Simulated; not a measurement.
Consider TiC in the rock salt structure (space group Fm-3m, No. 225; a = 4.3331 Å; relaxed with 0.1 eV smearing). Axes: x, y, z lie along the cube axes.

All numbers come from DFT with PBE, PAW potentials and a 420 eV plane-wave cutoff, scalar-relativistic without spin-orbit coupling.

Perturbation: a pure shear with ε_xy = ε_yx = 0.0057; the atoms relax in the strained cell.

### Question
What happens to the energy relative to the base and stress?

### Answer
The energy goes up by 0.7 meV/atom; the stress (xx, yy, zz, yz, xz, xy; compression positive) comes out as (0.0, 0.0, 0.0, 0.0, 0.0, -1.9) GPa.

No phonon test of stability was made. The final runs are not spin-polarised.
